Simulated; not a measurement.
The structure below, a hypothetical form of boron at this pressure (the stable forms are built of icosahedra), was relaxed with PBEsol, spin-orbit coupling left out, at P = 1.5 GPa.

```
CELL_PARAMETERS angstrom
      1.46004    -2.64847     0.00000
      1.46004     2.64847     0.00000
      0.00000     0.00000     3.24280
ATOMIC_POSITIONS crystal
  B  0.34380 0.65620 0.58993
  B  0.65620 0.34380 0.41007
  B  0.84380 0.15620 0.91007
  B  0.15620 0.84380 0.08993
```

**Question.** Find the space group and the Wyckoff positions.

**Answer.** Space group Cmce (No. 64); a = 2.920 Å, b = 5.297 Å, c = 3.243 Å, α = β = γ = 90.00°

```csv
atom,site,symmetry,x,y,z
B,8f,m..,0.0000,0.1562,0.0899
```

No symmetry-breaking start was tried, so stability is untested.
